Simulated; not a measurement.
BN, response to strain

The parent structure is BN in the h-BN type structure (space group P6_3/mmc, No. 194; a = 2.506 Å, c = 6.615 Å; layered, stacked along the Cartesian z axis). Axes: x lies along a and z along c of the hexagonal cell.

Strains are applied to the cell and any free atomic positions relax.

Method: PBE-D3(BJ) (PAW; 420 eV plane waves; scalar-relativistic without spin-orbit coupling).

Notes on the quantities. energy relative to the base: free energy F.

| variant | energy relative to the base | band gap | smallest direct gap |
|---|---|---|---|
| base | 0 meV/atom | 4.24 eV | 4.64 eV |
| isotropic strain +0.95 % | ___ | ___ | ___ |
| tensor shear ε_xy = +3.20 % | +39 meV/atom | 3.98 eV | 4.48 eV |
| tensor shear ε_yz = +1.16 % | +0.1 meV/atom | 4.22 eV | 4.53 eV |

Q: Some entries are withheld; estimate them.

A: 
- isotropic strain +0.95 %, energy relative to the base: +5.4 meV/atom
- isotropic strain +0.95 %, band gap: 4.21 eV
- isotropic strain +0.95 %, smallest direct gap: 4.57 eV

Stability against distortions was not tested.
